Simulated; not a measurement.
Cost and result by functional for the adsorption energy of CO on the 1x1 (111) surface of rock-salt TiN (cut with top plane N), one in a 2x2 cell, started at the site 'top N', in the program (plane waves, PAW). Single points on the PBE structure, on one kind of machine; costs are rough ratios of the slab run's core time (references not counted) to the cheapest single point. r2SCAN's cost holds its higher cutoff (500 against 420 eV). Differences are taken against r2SCAN for comparison alone: no measured value is at hand, so the table doesn't rank accuracy.

Host crystal: rock-salt TiN, a metal or without a clear band gap (PBE).

Slab: Ti12N16 with N on both faces, so richer in N than the crystal and, unlike it, gapped (1.08 eV on the k-mesh); 30 atoms with the CO, 6.9 Å thick at the start under the adsorbate (thin: gaps and levels are the slab's own); k 5x5x1, smearing 0.1 eV, dipole-corrected; 12 atoms held, the rest relaxed; symmetry of the start imposed; no spin, no spin-orbit, no U, no dispersion correction. At the end no host atom lies within bonding distance. In PBE it is, or lies within 0.03 eV of, the lowest of the starts that converged. These notes are the PBE run's. Adsorption energies are against CO(g). A negative adsorption energy means that the adsorbate is more stable on the surface than in its reference.

```
functional                     relative cost  adsorption energy (eV)  less r2SCAN (eV)
-----------------------------  -------------  ----------------------  ----------------
RPBE                                       1                    0.00              0.00
r2SCAN                                     2                    0.00              0.00
PBE (the relaxed run's value)              –                    0.00              0.00
```

The values span 0.00 eV, while the single points' costs differ by a factor of roughly 2. Differences are of unrounded values.

The program is an electronic-structure code.
